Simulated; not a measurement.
Start from Pb in the fcc (Cu type) structure (space group Fm-3m, No. 225; a = 5.034 Å).

(Cell as relaxed with PBE.)

Levels (PAW): PBE (420 eV, no spin-orbit coupling); PBEsol (420 eV, no spin-orbit coupling).

Each level relaxes its own structure.

```tsv
base	PBE	PBEsol
volume per atom	31.89 Å³	29.98 Å³
lattice parameter a	5.034 Å	4.931 Å
band gap	zero	zero
```

Perturbation: full substitution Pb → Ni, then cell and atoms are relaxed.

| quantity | PBE | PBEsol |
|---|---|---|
| largest site moment | 0.67 μB | 0.65 μB |
| shortest interatomic distance | 2.488 Å | 2.449 Å |

PBE's shortest interatomic distance lies 0.039 Å above PBEsol's (1.6 %). Neither level is exact; PBEsol is the comparison here, not a measurement.

Other magnetic orders, which the real material may have, were not ruled out. Stability against distortions was not tested.
